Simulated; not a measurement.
# A computed series for NaCl: response to strain

The parent structure is NaCl in the rock salt structure (space group Fm-3m, No. 225).

```
NaCl
1.0
    0.00000     2.84777     2.84777
    2.84777     0.00000     2.84777
    2.84777     2.84777     0.00000
Na Cl
1 1
Direct
  0.00000   0.00000   0.00000
  0.50000   0.50000   0.50000
```

Cartesian axes are those of the cell as printed.

Strains are applied to the cell and any free atomic positions relax; under biaxial strain the out-of-plane vector relaxes too.

Computed with PBE, spin-orbit coupling left out.

Notes on the quantities. energy relative to the base: free energy F.

| biaxial strain, plane normal [001], relaxed out of plane (%) | energy relative to the base (meV/atom) |
|---|---|
| 0 | 0.0 |
| 0.5 | 0.2 |
| 1 | 0.7 |
| 1.5 | 1.6 |
| 2 | ? |
| 2.5 | 4.3 |
| 3 | 6.0 |

**Question.** Fit ΔE = Aε² + Bε³ (ε in %) to the rows shown and predict the withheld row.

**Answer.** Least squares on the printed values gives A = 0.762 and B = -0.031 meV/atom (largest residual 0.0 meV/atom); this predicts 2.8 meV/atom, and the run gives 2.8 meV/atom, in agreement.

Stability against distortions was not tested.
